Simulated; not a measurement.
Worked sum: energy of the reaction between neutral defects in Si (diamond, Fd-3m)

Subject: the energy of the reaction between neutral defects in Si (diamond, Fd-3m). Reaction: 4 cell B → cell A + 649 Si (diamond). A negative value means that the right-hand side lies lower.

A: a supercell of 216 sites of Si (diamond, Fd-3m) with one empty Si site amid 4 P; four times P on a Si site (3 Si at 2.31 Å); the closest two of these centres are 2.3 Å apart, the farthest 3.7 Å; spin state with PBE: run without spin.

B: a supercell of 216 sites of Si (diamond, Fd-3m) with P on a Si site (4 Si at 2.37 Å); an odd number of electrons; spin state with PBE: no moments, whereas a real isolated neutral P donor holds one unpaired electron.

Method: PAW, neutral cells at 0 K with nuclei at rest, on structures from PBE. The supercells were run at a single k-point, which leaves an error in the energy of the shallow donor's electron in cell B, and this counts four times. The program runs with its default PAW set. Other levels take these structures. The lattices are those relaxed with PBE, so at other levels the solids can be strained. Larger cells are relaxed from a start prepared with the learned potential CHGNet till forces fall under 0.03 eV/Å, which some starts already meet. A dispersion term (D3(BJ), or D4 for r2SCAN) was computed beside these levels and is taken off wherever the name lacks it. The PAW files were made for PBE and serve at the other functionals too. Space groups of crystals are read within 0.01 Å. Cell A has symmetry P-43m within 0.02 Å and got no random move, so less symmetric positions, which may lie lower, weren't tried.

Total energies of the cells in eV, at zero smearing width. They compare only within one column; the weights balance every element.

| cell | atoms | weight | r2SCAN |
|---|---|---|---|
| A: Si:4 P_Si + V_Si | 215 | +1 | -137877.03342 |
| B: Si:P_Si | 216 | −4 | -138155.03752 |
| Si (diamond) | 216 | +649/216 | -138035.24749 |

r2SCAN: (-137877.03342) − 4 × (-138155.03752) + 649/216 × (-138035.24749) = -1.678 eV.

What follows from the r2SCAN value: Per mole of the reaction as written, -1.678 eV × 96.485 = -161.9 kJ.
